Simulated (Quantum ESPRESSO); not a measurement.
**Quantum ESPRESSO run on a sheet of SnS2 (3 atoms in the cell): self-consistent single point**

Computed with PBE, GBRV 1.5 ultrasoft (PBE) pseudopotentials (plane waves; Quantum ESPRESSO 7.5).

The input file:

```fortran
&CONTROL
  calculation = 'scf'
  prefix = 'SnS2'
  outdir = './work'
  pseudo_dir = './'
  tprnfor = .true.
  tstress = .true.
/
&SYSTEM
  ibrav = 4
  celldm(1) = 6.659444898
  celldm(3) = 4.80595112150
  nat = 3
  ntyp = 2
  ecutwfc = 40
  ecutrho = 200
  occupations = 'smearing'
  smearing = 'fd'
  degauss = 0.0073499
/
&ELECTRONS
  conv_thr = 1.0d-10
  mixing_beta = 0.3
/
ATOMIC_SPECIES
Sn   118.7100  sn_pbe_v1.4.uspp.F.UPF
S     32.0600  s_pbe_v1.4.uspp.F.UPF
ATOMIC_POSITIONS {crystal}
Sn    0.000000000    0.000000000    0.500000000
S     0.333333333    0.666666667    0.586687000
S     0.666666667    0.333333333    0.413313000
K_POINTS {automatic}
9 9 1  0 0 0
```

The program printed (abridged):

```
     G-vector sticks info
     --------------------
     sticks:   dense  smooth     PW     G-vecs:    dense   smooth      PW
     Sum         595     499    151                58495    42159    7037

     bravais-lattice index     =            4
     lattice parameter (alat)  =       6.6594  a.u.
     unit-cell volume          =    1229.2043 (a.u.)^3
     number of atoms/cell      =            3
     number of atomic types    =            2
     number of electrons       =        26.00
     number of Kohn-Sham states=           17
     kinetic-energy cutoff     =      40.0000  Ry
     charge density cutoff     =     200.0000  Ry
     scf convergence threshold =      1.0E-10
     mixing beta               =       0.3000
     number of iterations used =            8  plain     mixing
     Exchange-correlation=  SLA  PW   PBX  PBC
                           (   1   4   3   4   0   0   0)

     crystal axes: (cart. coord. in units of alat)
               a(1) = (   1.000000   0.000000   0.000000 )
               a(2) = (  -0.500000   0.866025   0.000000 )
               a(3) = (   0.000000   0.000000   4.805951 )

     reciprocal axes: (cart. coord. in units 2 pi/alat)
               b(1) = (  1.000000  0.577350 -0.000000 )
               b(2) = (  0.000000  1.154701  0.000000 )
               b(3) = (  0.000000 -0.000000  0.208075 )

     ./sn_pbe_v1.4.uspp.F.UPF
     Pseudo is Ultrasoft + core correction, Zval = 14.0
     Using radial grid of  891 points,  6 beta functions with:
     Q(r) pseudized with  8 coefficients,  rinner =    1.350   1.350   1.350
                                                       1.350   1.350

     ./s_pbe_v1.4.uspp.F.UPF
     Pseudo is Ultrasoft + core correction, Zval =  6.0
     Using radial grid of  907 points,  6 beta functions with:
     Q(r) pseudized with  8 coefficients,  rinner =    1.300   1.300   1.300
                                                       1.300   1.300

     atomic species   valence    mass     pseudopotential
     Sn               14.00   118.71000     Sn( 1.00)
     S                 6.00    32.06000     S ( 1.00)

     12 Sym. Ops., with inversion, found

   Cartesian axes

     site n.     atom                  positions (alat units)
         1        Sn     tau(   1) = (   0.0000000   0.0000000   2.4029756  )
         2        S      tau(   2) = (  -0.0000000   0.5773503   2.8195890  )
         3        S      tau(   3) = (   0.5000000   0.2886751   1.9863621  )

     number of k points=    12  Fermi-Dirac smearing, width (Ry)=  0.0073
                       cart. coord. in units 2pi/alat
        k(    1) = (   0.0000000   0.0000000   0.0000000), wk =   0.0246914
        k(    2) = (   0.0000000   0.1283001   0.0000000), wk =   0.1481481
        k(    3) = (   0.0000000   0.2566001   0.0000000), wk =   0.1481481
   [... 9 lines left out ...]

     Dense  grid:    58495 G-vectors     FFT dimensions: (  30,  30, 150)

     Smooth grid:    42159 G-vectors     FFT dimensions: (  27,  27, 135)

     Initial potential from superposition of free atoms

     starting charge      24.9999, renormalised to      26.0000

     negative rho (up, down):  1.390E-04 0.000E+00

     Self-consistent Calculation

     iteration #  1     ecut=    40.00 Ry     beta= 0.30
     Davidson diagonalization with overlap
     ethr =  1.00E-02,  avg # of iterations =  3.2

     negative rho (up, down):  2.147E-05 0.000E+00

     total energy              =    -207.46400866 Ry
     estimated scf accuracy    <       0.50727311 Ry

     iteration #  2     ecut=    40.00 Ry     beta= 0.30
     Davidson diagonalization with overlap
     ethr =  1.95E-03,  avg # of iterations =  2.0

     negative rho (up, down):  1.002E-05 0.000E+00

     total energy              =    -207.48392576 Ry
     estimated scf accuracy    <       0.10651976 Ry

     iteration #  3     ecut=    40.00 Ry     beta= 0.30
     Davidson diagonalization with overlap
     ethr =  4.10E-04,  avg # of iterations =  2.5

     negative rho (up, down):  1.243E-05 0.000E+00

     total energy              =    -207.49801894 Ry
     estimated scf accuracy    <       0.01280242 Ry

   [... 11 blocks of this kind left out ...]

     iteration # 15     ecut=    40.00 Ry     beta= 0.30
     Davidson diagonalization with overlap
     ethr =  4.07E-12,  avg # of iterations =  2.0

     negative rho (up, down):  3.759E-05 0.000E+00

     total energy              =    -207.50071272 Ry
     estimated scf accuracy    <          6.5E-10 Ry

     iteration # 16     ecut=    40.00 Ry     beta= 0.30
     Davidson diagonalization with overlap
     ethr =  2.49E-12,  avg # of iterations =  2.0

     negative rho (up, down):  3.833E-05 0.000E+00

     End of self-consistent calculation

          k = 0.0000 0.0000 0.0000 (  5297 PWs)   bands (ev):

   -22.6447 -22.6447 -22.5767 -22.5404 -22.5404 -15.9246 -13.9172  -6.9453
    -2.9681  -2.2000  -2.2000  -1.7674  -1.7674   1.3131   2.3993   4.0097
     4.0097

          k = 0.0000 0.1283 0.0000 (  5263 PWs)   bands (ev):

   -22.6552 -22.6336 -22.5686 -22.5488 -22.5405 -15.7688 -13.7901  -6.9411
    -3.2506  -2.8699  -2.5976  -2.3705  -1.6957   1.7401   3.0342   3.7855
     4.3488

   [... 10 blocks of this kind left out ...]

     the Fermi energy is    -0.8008 ev

!    total energy              =    -207.50071272 Ry
     estimated scf accuracy    <          3.5E-11 Ry
     smearing contrib. (-TS)   =      -0.00000518 Ry
     internal energy E=F+TS    =    -207.50070754 Ry

     The total energy is F=E-TS. E is the sum of the following terms:
     one-electron contribution =    -749.88676931 Ry
     hartree contribution      =     382.18692666 Ry
     xc contribution           =     -60.11748361 Ry
     ewald contribution        =     220.31661872 Ry

     convergence has been achieved in  16 iterations

     negative rho (up, down):  3.833E-05 0.000E+00

     Forces acting on atoms (cartesian axes, Ry/au):

     atom    1 type  1   force =     0.00000000   -0.00000000    0.00000000
     atom    2 type  2   force =    -0.00000000   -0.00000000    0.03537456
     atom    3 type  2   force =    -0.00000000   -0.00000000   -0.03537456

     Total force =     0.050027     Total SCF correction =     0.000017

     negative rho (up, down):  3.833E-05 0.000E+00
          total   stress  (Ry/bohr**3)                   (kbar)     P=       35.21
   0.00027968   0.00000000   0.00000000           41.14        0.00        0.00
   0.00000000   0.00027968   0.00000000            0.00       41.14        0.00
   0.00000000   0.00000000   0.00015880            0.00        0.00       23.36

   JOB DONE.
```

The run converged in 16 iterations.

The starting cell was generated: these elements placed on a structure prototype, without a prior relaxation; it need not be a known phase or ordering of this composition. Its lattice was rescaled in the plane by a random factor within 2.5 % of one.

Cost on one core of a shared machine: roughly 60 s.
